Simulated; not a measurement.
System: interstitial H in orthorhombic SrSnO3 (charge state +1). Method: PBE, PAW (plane waves to 420 eV).

80-site cell at the relaxed PBE lattice, one k-point at (0.250, 0.250, 0.250), smearing 0.01 eV, spin-restricted, no finite-size correction. No zero-point or tunnelling terms. The charge state is imposed; whether it is stable for some Fermi level was not computed. Sites that were not tried may lie lower. The start lies 0.045 eV above the lowest site run (PBE).

Barriers: single points on a 2×2×2 k-point mesh shifted by half a step at the bands' geometries.

Relaxed starting cell (atoms counted from 1):

```yaml
crystal:
  lattice:
    - [11.62055, 0.00000, 0.00000]
    - [0.00000, 8.17892, 0.00000]
    - [0.00000, 0.00000, 11.55157]
  atoms:
    - { symbol: Sr, position: [0.48663, 0.75038, 0.00054] }
    - { symbol: Sr, position: [0.48451, 0.75092, 0.50422] }
    - { symbol: Sr, position: [0.98181, 0.75274, 0.00286] }
    - { symbol: Sr, position: [0.98370, 0.75152, 0.50239] }
    - { symbol: Sr, position: [0.23128, 0.74836, 0.24737] }
    - { symbol: Sr, position: [0.23349, 0.75207, 0.74396] }
    - { symbol: Sr, position: [0.73614, 0.75400, 0.24541] }
    - { symbol: Sr, position: [0.73356, 0.75096, 0.74674] }
    - { symbol: Sr, position: [0.25794, 0.23881, 0.26081] }
    - { symbol: Sr, position: [0.26626, 0.24621, 0.74905] }
    - { symbol: Sr, position: [0.77109, 0.24796, 0.25318] }
    - { symbol: Sr, position: [0.76606, 0.25013, 0.75338] }
    - { symbol: Sr, position: [0.01482, 0.24861, 0.49715] }
    - { symbol: Sr, position: [0.01372, 0.24747, 0.99585] }
    - { symbol: Sr, position: [0.51698, 0.24773, 0.49937] }
    - { symbol: Sr, position: [0.52125, 0.24646, 0.98883] }
    - { symbol: Sn, position: [0.00040, 0.50010, 0.24929] }
    - { symbol: Sn, position: [0.99820, 0.50038, 0.74759] }
    - { symbol: Sn, position: [0.51004, 0.50054, 0.25830] }
    - { symbol: Sn, position: [0.49932, 0.50013, 0.74947] }
    - { symbol: Sn, position: [0.99971, 0.99860, 0.24925] }
    - { symbol: Sn, position: [0.99977, 0.99960, 0.74959] }
    - { symbol: Sn, position: [0.49893, 0.00297, 0.24831] }
    - { symbol: Sn, position: [0.50017, 0.99927, 0.74938] }
    - { symbol: Sn, position: [0.25068, 0.00225, 0.00004] }
    - { symbol: Sn, position: [0.25037, 0.99805, 0.50007] }
    - { symbol: Sn, position: [0.74989, 0.00026, 0.99940] }
    - { symbol: Sn, position: [0.74974, 0.99991, 0.49934] }
    - { symbol: Sn, position: [0.24135, 0.50204, 0.98896] }
    - { symbol: Sn, position: [0.25026, 0.50032, 0.49927] }
    - { symbol: Sn, position: [0.75023, 0.50008, 0.00039] }
    - { symbol: Sn, position: [0.75191, 0.49963, 0.50118] }
    - { symbol: O, position: [0.26128, 0.74951, 0.46276] }
    - { symbol: O, position: [0.26082, 0.74958, 0.96249] }
    - { symbol: O, position: [0.75714, 0.74979, 0.46134] }
    - { symbol: O, position: [0.75693, 0.75015, 0.96425] }
    - { symbol: O, position: [0.00844, 0.74943, 0.28509] }
    - { symbol: O, position: [0.01148, 0.74960, 0.78725] }
    - { symbol: O, position: [0.50893, 0.74960, 0.28643] }
    - { symbol: O, position: [0.50958, 0.74995, 0.78529] }
    - { symbol: O, position: [0.48090, 0.25692, 0.20621] }
    - { symbol: O, position: [0.49053, 0.24960, 0.71509] }
    - { symbol: O, position: [0.99553, 0.24964, 0.21373] }
    - { symbol: O, position: [0.98809, 0.24936, 0.71195] }
    - { symbol: O, position: [0.24440, 0.25510, 0.04011] }
    - { symbol: O, position: [0.23990, 0.24940, 0.53216] }
    - { symbol: O, position: [0.74260, 0.25007, 0.03642] }
    - { symbol: O, position: [0.74308, 0.24923, 0.53783] }
    - { symbol: O, position: [0.35939, 0.52244, 0.13925] }
    - { symbol: O, position: [0.35582, 0.53723, 0.64374] }
    - { symbol: O, position: [0.85704, 0.53791, 0.14387] }
    - { symbol: O, position: [0.85589, 0.54190, 0.64391] }
    - { symbol: O, position: [0.35663, 0.95448, 0.14311] }
    - { symbol: O, position: [0.35752, 0.96258, 0.64268] }
    - { symbol: O, position: [0.85758, 0.96291, 0.14199] }
    - { symbol: O, position: [0.85809, 0.95781, 0.64153] }
    - { symbol: O, position: [0.10836, 0.96198, 0.10702] }
    - { symbol: O, position: [0.10874, 0.96072, 0.60790] }
    - { symbol: O, position: [0.60604, 0.96447, 0.10580] }
    - { symbol: O, position: [0.60674, 0.96268, 0.60582] }
    - { symbol: O, position: [0.39581, 0.46171, 0.39368] }
    - { symbol: O, position: [0.39174, 0.46204, 0.89418] }
    - { symbol: O, position: [0.89543, 0.46148, 0.39428] }
    - { symbol: O, position: [0.89308, 0.46266, 0.89319] }
    - { symbol: O, position: [0.14102, 0.03004, 0.35829] }
    - { symbol: O, position: [0.14246, 0.04196, 0.85804] }
    - { symbol: O, position: [0.64118, 0.04336, 0.35507] }
    - { symbol: O, position: [0.64287, 0.03858, 0.85625] }
    - { symbol: O, position: [0.39214, 0.04069, 0.39155] }
    - { symbol: O, position: [0.39312, 0.03725, 0.89313] }
    - { symbol: O, position: [0.89157, 0.03881, 0.39103] }
    - { symbol: O, position: [0.89249, 0.03678, 0.89270] }
    - { symbol: O, position: [0.10724, 0.54265, 0.10377] }
    - { symbol: O, position: [0.10558, 0.53805, 0.60363] }
    - { symbol: O, position: [0.60699, 0.53971, 0.10884] }
    - { symbol: O, position: [0.60663, 0.53684, 0.60577] }
    - { symbol: O, position: [0.14640, 0.46573, 0.35260] }
    - { symbol: O, position: [0.14106, 0.45474, 0.84978] }
    - { symbol: O, position: [0.64859, 0.45342, 0.35819] }
    - { symbol: O, position: [0.64157, 0.46088, 0.85783] }
    - { symbol: H, position: [0.37558, 0.40480, 0.12772] }
```
Cell charge +1.

End state 1 differs by these moves (Å; atoms that move under 0.08 Å are left out):

| atom | element | Δx | Δy | Δz |
|---|---|---|---|---|
| 9 | Sr | -0.16 | 0.09 | 0.08 |
| 16 | Sr | 0.05 | 0.03 | -0.16 |
| 19 | Sn | -0.15 | 0.06 | -0.10 |
| 23 | Sn | -0.02 | -0.10 | 0.01 |
| 29 | Sn | 0.13 | -0.02 | 0.15 |
| 39 | O | 0.07 | 0.00 | 0.08 |
| 41 | O | -0.10 | -0.06 | -0.13 |
| 45 | O | 0.21 | -0.04 | 0.10 |
| 49 | O | -0.01 | 0.24 | 0.04 |
| 61 | O | -0.09 | -0.06 | -0.06 |
| 63 | O | -0.09 | -0.03 | -0.05 |
| 67 | O | -0.06 | 0.06 | -0.01 |
| 73 | O | 0.02 | -0.06 | 0.07 |
| 74 | O | 0.04 | 0.03 | 0.08 |
| 77 | O | -0.13 | 0.02 | 0.12 |
| 78 | O | 0.02 | -0.01 | 0.14 |
| 79 | O | -0.15 | -0.04 | -0.05 |
| 81 | H | 0.33 | -1.27 | 0.18 |

Question: What is the computed forward and backward barriers to end state 1 (PBE, PAW)?

Answer: forward 0.36 eV, backward 0.35 eV; at the saddle point atom 81 has neighbours O at 1.20, O at 1.29; Sn at 2.12 Å. The saddle point's order was not checked.
